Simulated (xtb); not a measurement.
xtb 6.7.1, GFN2-xTB: Mn(fmdH)(nacnac)(OH2)2, charge 0, multiplicity 6, 35 atoms. The geometry is a generated start, not checked to be a minimum at this level.

```json
{
  "run_flags": "--grad",
  "method": "GFN2-xTB",
  "--acc": "1 (default)",
  "--etemp (K)": "300 (default)",
  "basis_functions": "86",
  "valence_electrons": "91"
}
```

Charge 0 and multiplicity 6 are set for this test and not shown to be the ground state. GFN-xTB has no spin term: --uhf 5 sets the occupations alone.

One run each on 1 thread. Values of broydamp tried: 0.02, 0.05, 0.1, 0.2, 0.4 (default), 0.6, 0.8, 1.

**Question.** Which value of broydamp needs the fewest SCC iterations, and what happens away from it?

**Answer.** Fewest SCC iterations, within one of each other: 0.2 with 16, 0.4 (default) with 17, 0.6 with 17, 0.8 with 17. The count rises to 27 at 0.02. All converge to one solution.

```
broydamp       SCC iterations            end
-------------  --------------  -------------
0.02                       27  same solution
0.05                       27  same solution
0.1                        18  same solution
0.2                        16  same solution
0.4 (default)              17  same solution
0.6                        17  same solution
0.8                        17  same solution
1                          18  same solution
```
